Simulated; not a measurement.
## C54 TiSi2 (1 0 0) on germanium (0 0 1), P on 2 of 2 substrate sites at each interface (film strained to the substrate, started from cuts of the bulks and a machine-learned relaxation)

A periodic stack without vacuum, C54 TiSi2 (1 0 0) on germanium (0 0 1), P on 2 of 2 substrate sites at each interface (film strained to the substrate, started from cuts of the bulks and a machine-learned relaxation): substrate slab Ge20P4, film Si16Ti8, surface cells [[0, -1], [2, 1]] and [[-1, -1], [1, 0]], film strained by -4.8 and -1.5 %, outermost planes Ge/Ge and SiTi/SiTi as cut, which need not be the usual terminations and can put a slab off its formula.

The start was prepared with a machine-learned potential, and the result is one local minimum, with the in-plane cell held and forces under 0.04 eV/Å; the film can end far from its bulk form.

Calculation: PBE (plane waves to 420 eV, PAW). No spin–orbit coupling; the runs are not spin-polarised; PBE gaps are too small against experiment. Its k-point mesh 5×5×1, Fermi–Dirac width 0.05 eV.

```
Quantity                                                                                   Value
-------------------------------------------------------------------------------  ---------------
interface area                                                                           33.2 Å²
period                                                                                   28.05 Å
gaps between the outermost planes at the two interfaces                          1.72 and 1.77 Å
P–Si contacts across the interfaces within 1.22 times the sum of covalent radii   4, mean 2.27 Å
P–Ti contacts across the interfaces within 1.22 times the sum of covalent radii   3, mean 2.51 Å
```

```yaml
crystal:
  lattice:
    - [5.75808, 0.00116, 0.15159]
    - [0.00190, 5.75885, -0.11526]
    - [1.94499, 0.63904, 28.10038]
  atoms:
    - { symbol: Ge, position: [0.08063, 0.96461, 0.08083] }
    - { symbol: Ge, position: [0.57899, 0.46440, 0.08312] }
    - { symbol: P, position: [0.33417, 0.24006, 0.03351] }
    - { symbol: P, position: [0.87169, 0.68950, 0.03421] }
    - { symbol: Ge, position: [0.53180, 0.96393, 0.18524] }
    - { symbol: Ge, position: [0.03279, 0.46355, 0.18450] }
    - { symbol: Ge, position: [0.80683, 0.21215, 0.13346] }
    - { symbol: Ge, position: [0.30603, 0.71663, 0.13347] }
    - { symbol: Ge, position: [0.98287, 0.96144, 0.28738] }
    - { symbol: Ge, position: [0.48479, 0.46285, 0.28816] }
    - { symbol: Ge, position: [0.25818, 0.21476, 0.23662] }
    - { symbol: Ge, position: [0.75764, 0.71070, 0.23618] }
    - { symbol: Ge, position: [0.43333, 0.96116, 0.39166] }
    - { symbol: Ge, position: [0.94089, 0.45684, 0.38951] }
    - { symbol: Ge, position: [0.70851, 0.20851, 0.33938] }
    - { symbol: Ge, position: [0.21057, 0.71398, 0.33911] }
    - { symbol: Ge, position: [0.87239, 0.96096, 0.49242] }
    - { symbol: Ge, position: [0.38684, 0.47169, 0.49435] }
    - { symbol: Ge, position: [0.15916, 0.21396, 0.44394] }
    - { symbol: Ge, position: [0.66560, 0.70202, 0.44036] }
    - { symbol: P, position: [0.31726, 0.96598, 0.59764] }
    - { symbol: P, position: [0.92540, 0.38294, 0.58060] }
    - { symbol: Ge, position: [0.60211, 0.20520, 0.54602] }
    - { symbol: Ge, position: [0.10412, 0.72090, 0.54444] }
    - { symbol: Si, position: [0.42283, 0.30467, 0.70166] }
    - { symbol: Si, position: [0.08278, 0.65506, 0.70295] }
    - { symbol: Si, position: [0.57744, 0.63428, 0.74903] }
    - { symbol: Si, position: [0.90554, 0.31051, 0.74722] }
    - { symbol: Si, position: [0.88558, 0.80629, 0.79032] }
    - { symbol: Si, position: [0.55605, 0.14308, 0.79011] }
    - { symbol: Si, position: [0.10368, 0.15963, 0.65894] }
    - { symbol: Si, position: [0.45008, 0.76325, 0.66156] }
    - { symbol: Si, position: [0.33746, 0.30332, 0.87508] }
    - { symbol: Si, position: [0.02408, 0.64323, 0.87536] }
    - { symbol: Si, position: [0.47235, 0.63081, 0.92112] }
    - { symbol: Si, position: [0.84902, 0.31286, 0.92063] }
    - { symbol: Si, position: [0.80533, 0.75914, 0.95924] }
    - { symbol: Si, position: [0.48049, 0.18803, 0.95866] }
    - { symbol: Si, position: [0.02797, 0.13509, 0.83411] }
    - { symbol: Si, position: [0.37138, 0.81201, 0.83392] }
    - { symbol: Ti, position: [0.75293, 0.97620, 0.70545] }
    - { symbol: Ti, position: [0.24185, 0.97335, 0.74750] }
    - { symbol: Ti, position: [0.21916, 0.47300, 0.79037] }
    - { symbol: Ti, position: [0.78087, 0.47116, 0.66083] }
    - { symbol: Ti, position: [0.67732, 0.97233, 0.88142] }
    - { symbol: Ti, position: [0.15998, 0.97211, 0.92204] }
    - { symbol: Ti, position: [0.13623, 0.47116, 0.97057] }
    - { symbol: Ti, position: [0.69989, 0.47355, 0.83604] }
```
